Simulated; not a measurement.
# Element substitutions in Ta

Start from Ta in the bcc (W type) structure (space group Im-3m, No. 229).

```cif
data_Ta
_chemical_formula_sum 'Ta1'
_space_group_name_H-M_alt 'P 1'
_space_group_IT_number 1
_cell_length_a 2.84224
_cell_length_b 2.84224
_cell_length_c 2.84224
_cell_angle_alpha 109.471
_cell_angle_beta 109.471
_cell_angle_gamma 109.471
loop_
_space_group_symop_operation_xyz
  'x, y, z'
loop_
_atom_site_label
_atom_site_type_symbol
_atom_site_fract_x
_atom_site_fract_y
_atom_site_fract_z
_atom_site_occupancy
Ta1 Ta 0.00000 0.00000 0.00000 1
```

Each row replaces one element on all its sites; cell and atoms are relaxed.

Levels (PAW): PBEsol (420 eV, no spin-orbit coupling); r2SCAN (500 eV, without spin-orbit coupling).

Pressures by level, all at the geometries relaxed with PBEsol:

```json
[
 {"case": "base", "PBEsol": "0.0 GPa", "r2SCAN": "4.4 GPa"},
 {"case": "Ta → In", "PBEsol": "0.0 GPa", "r2SCAN": "(withheld)"},
 {"case": "Ta → Fe", "PBEsol": "0.0 GPa", "r2SCAN": "(withheld)"},
 {"case": "Ta → Lu", "PBEsol": "0.0 GPa", "r2SCAN": "(withheld)"}
]
```

Task: Some entries are withheld; estimate them.

Result: 
- Ta → In, r2SCAN: 1.3 GPa
- Ta → Fe, r2SCAN: 18.1 GPa
- Ta → Lu, r2SCAN: 2.8 GPa

Other magnetic orders, which the real material may have, were not ruled out. Single points use the geometry relaxed with PBEsol. Their cutoffs differ, which shifts pressures a little. Stability against distortions was not tested. For In and Lu in this form, whether it has been made was not checked. Spin-polarised in the final run: PBEsol Fe and r2SCAN Fe; the other runs are not. This is not the structure that In has at room temperature and ambient pressure. This is not the structure that Lu has at room temperature and ambient pressure.
